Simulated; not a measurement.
# A computed series for AlN: response to strain

The reference is AlN in the zinc blende structure (space group F-43m, No. 216).

```xyz
2
Lattice="0.0000 2.2016 2.2016 2.2016 0.0000 2.2016 2.2016 2.2016 0.0000" Properties=species:S:1:pos:R:3 pbc="T T T"
Al     0.0000     0.0000     0.0000
N      1.1008     1.1008     1.1008
```

Cartesian axes are those of the cell as printed.

Strains are applied to the cell and any free atomic positions relax; under biaxial strain the out-of-plane vector relaxes too.

Computed with an electronic-structure code, PBE, PAW, cutoff 420 eV, no spin-orbit coupling.

Notes on the quantities. in-plane stress: mean in-plane stress (compression positive).

```csv
case,in-plane stress,out-of-plane strain,smallest direct gap,electron mass
base,–,–,3.98 eV,"0.53 mₑ along k, 0.33 mₑ across (at X)"
"biaxial strain −2.50 %, plane normal [001], relaxed out of plane",+7.6 GPa,+2.49 %,4.11 eV,–
"biaxial strain −1.50 %, plane normal [001], relaxed out of plane",+4.4 GPa,+1.53 %,4.06 eV,"0.52 mₑ along k, 0.33 mₑ across (at X)"
"biaxial strain −1.00 %, plane normal [001], relaxed out of plane",+2.9 GPa,+1.03 %,4.03 eV,"0.51 mₑ along k, 0.33 mₑ across (at X)"
"biaxial strain −0.50 %, plane normal [001], relaxed out of plane",+1.4 GPa,+0.52 %,4.00 eV,"0.52 mₑ along k, 0.33 mₑ across (at X)"
"biaxial strain +0.50 %, plane normal [001], relaxed out of plane",-1.3 GPa,-0.53 %,3.91 eV,"0.54 mₑ along k, 0.33 mₑ across (at X)"
"biaxial strain +1.00 %, plane normal [001], relaxed out of plane",-2.6 GPa,-1.08 %,3.84 eV,"0.51 mₑ along k, 0.34 mₑ across (at X)"
"biaxial strain +2.00 %, plane normal [001], relaxed out of plane",-5.0 GPa,-2.22 %,3.71 eV,"0.49 mₑ along k, 0.35 mₑ across (at X)"
"biaxial strain +2.50 %, plane normal [001], relaxed out of plane",-6.1 GPa,-2.81 %,3.65 eV,"0.48 mₑ along k, 0.35 mₑ across (at X)"
"biaxial strain +3.00 %, plane normal [001], relaxed out of plane",-7.2 GPa,-3.42 %,3.59 eV,"0.47 mₑ along k, 0.36 mₑ across (at X)"
```

Effective masses come from finite differences of ±0.01 Å⁻¹. Along k means along the line from Γ to the band edge. No phonon test of stability was made. This is not the structure that AlN has at room temperature and ambient pressure.
